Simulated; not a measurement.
Consider the formation energy of Ti2C3 (Pm-3) from the elements. Reaction: 3 C (graphite) + 2 Ti (hcp) → Ti2C3 (Pm-3). A negative value means that the right-hand side lies lower. The value is per atom of the solid.

Ti2C3 (Pm-3), 20 atoms in the cell; this is a structure built by hand that this text hasn't matched to a measured one; spin state with PBE: run without spin, k-point mesh 5×5×5 on the run's own vectors.
```yaml
crystal:
  lattice:
    - [6.42422, 0.00000, 0.00000]
    - [0.00000, 6.42422, 0.00000]
    - [0.00000, 0.00000, 6.42422]
  atoms:
    - { symbol: Ti, position: [0.26100, 0.26100, 0.26100] }
    - { symbol: Ti, position: [0.26100, 0.26100, 0.73900] }
    - { symbol: Ti, position: [0.26100, 0.73900, 0.26100] }
    - { symbol: Ti, position: [0.26100, 0.73900, 0.73900] }
    - { symbol: Ti, position: [0.73900, 0.26100, 0.26100] }
    - { symbol: Ti, position: [0.73900, 0.26100, 0.73900] }
    - { symbol: Ti, position: [0.73900, 0.73900, 0.26100] }
    - { symbol: Ti, position: [0.73900, 0.73900, 0.73900] }
    - { symbol: C, position: [0.00000, 0.11733, 0.38400] }
    - { symbol: C, position: [0.11733, 0.38400, 0.00000] }
    - { symbol: C, position: [0.38400, 0.00000, 0.11733] }
    - { symbol: C, position: [0.00000, 0.88267, 0.38400] }
    - { symbol: C, position: [0.88267, 0.38400, 0.00000] }
    - { symbol: C, position: [0.38400, 0.00000, 0.88267] }
    - { symbol: C, position: [0.00000, 0.11733, 0.61600] }
    - { symbol: C, position: [0.11733, 0.61600, 0.00000] }
    - { symbol: C, position: [0.61600, 0.00000, 0.11733] }
    - { symbol: C, position: [0.00000, 0.88267, 0.61600] }
    - { symbol: C, position: [0.88267, 0.61600, 0.00000] }
    - { symbol: C, position: [0.61600, 0.00000, 0.88267] }
```

C (graphite, P6₃/mmc), 4 atoms in the cell, k-point mesh 18×18×6 on the run's own vectors. Conventional cell: a = 2.465 Å, b = 2.465 Å, c = 6.742 Å, α = 90.00°, β = 90.00°, γ = 120.00°.

Ti (hcp, P6₃/mmc), 2 atoms in the cell; spin state with PBE: run without spin, k-point mesh 24×24×14 on the run's own vectors. Conventional cell: a = 2.8870 Å, b = 2.8870 Å, c = 4.5768 Å, α = 90.00°, β = 90.00°, γ = 120.00°.

Computed with an electronic-structure code (plane waves, PAW), the program's default PAW set, cutoff 420 eV, 500 eV for r2SCAN. The structures are at rest with PBE+D3(BJ); other levels are single points on them. Neutral cells; Fermi-Dirac smearing of at most 0.10 eV in the solids, energies taken to zero width. The lattices are those relaxed with PBE+D3(BJ), so at other levels the solids can be strained, which adds to the spread. Larger cells are relaxed from a start prepared with the learned potential CHGNet, on a coarser mesh till forces fall under 0.03 eV/Å, which some starts already meet. A dispersion term (D3(BJ), or D4 for r2SCAN) was computed beside these levels and is taken off wherever the name lacks it. No zero-point or thermal terms. Cells are local rest points, mostly with their start's symmetry.

Question: What is the computed value (PBE)?

Answer: 0.78 eV/atom, for 3 C (graphite) + 2 Ti (hcp) → Ti2C3 (Pm-3).

Question: How does the value move with the functional?

Answer: 
```tsv
Functional	value (eV/atom)	less PBE
r2SCAN	0.74	-0.04
r2SCAN+D4	0.75	-0.03
```

The levels shown span 0.04 eV/atom, from r2SCAN (0.74) to PBE (0.78).

The program is a first-principles code.
